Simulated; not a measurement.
Input:

```
CELL_PARAMETERS angstrom
      3.19156     0.00000     0.00000
      1.59578     2.76397     0.00000
      0.00000     0.00000    13.30982
ATOMIC_POSITIONS crystal
  Mo 0.33333 0.33333 0.25000
  Mo 0.66667 0.66667 0.75000
  Se 0.33333 0.33333 0.62245
  Se 0.66667 0.66667 0.12245
  Se 0.66667 0.66667 0.37755
  Se 0.33333 0.33333 0.87755
```

No spin polarisation.

The values are results of an electronic-structure code, r2SCAN+rVV10, PAW, cutoff 500 eV, no spin-orbit coupling, earlier PAW set, not measurements. k-mesh 11×11×3 (Γ-centred); smearing 0.05 eV (Fermi–Dirac).

Q: What pressure (mean of the normal stresses, compression positive) does the calculation give?

A: 5.83 GPa.

Q: Estimate the band gap.

A: 1.11 eV.

Q: Predict the width of the top valence band.

A: 1.13 eV.

Q: Estimate the smallest direct gap.

A: 1.81 eV.

The cells carry an imposed strain or load. No phonon test of stability was made. The cell was made from MoSe$_{2}$ in the 2H-MoS2 type structure (space group P6_3/mmc, No. 194; layered, stacked along the Cartesian z axis) by this change: biaxial strain −3.43 %, plane normal [001], relaxed out of plane.
